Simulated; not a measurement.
# HfSi2, response to strain

Base system: HfSi₂ (space group Cmcm, No. 63; a = 3.683 Å, b = 14.598 Å, c = 3.658 Å). Axes: x, y, z lie along a, b, c of the conventional cell.

Strains are applied to the cell and any free atomic positions relax; under biaxial strain the out-of-plane vector relaxes too.

Method: Kohn–Sham DFT with the PBE functional, run with PAW and 420 eV plane waves, no spin-orbit coupling.

Candidates:
(a) biaxial strain −4.98 %, plane normal [001], relaxed out of plane
(b) uniaxial strain ε_xx = −5.13 %
(c) strain tensor (xx, yy, zz, yz, xz, xy) = (+0.11, +2.39, −1.39, +0.26, −0.56, +0.77) %
(d) biaxial strain −4.33 %, plane normal [001], relaxed out of plane

Notes on the quantities. energy relative to the base: free energy F.

### Question
Order them by energy relative to the base, lowest first.

### Answer
(c) strain tensor (xx, yy, zz, yz, xz, xy) = (+0.11, +2.39, −1.39, +0.26, −0.56, +0.77) % (+7.7 meV/atom), (b) uniaxial strain ε_xx = −5.13 % (+35 meV/atom), (d) biaxial strain −4.33 %, plane normal [001], relaxed out of plane (+49 meV/atom), (a) biaxial strain −4.98 %, plane normal [001], relaxed out of plane (+65 meV/atom)

Without a gap, meshes like the base's 13×13×13 leave anisotropic stresses uncertain by several tenths of a GPa, and small strain energies with them. No phonon test of stability was made. The final runs are not spin-polarised.
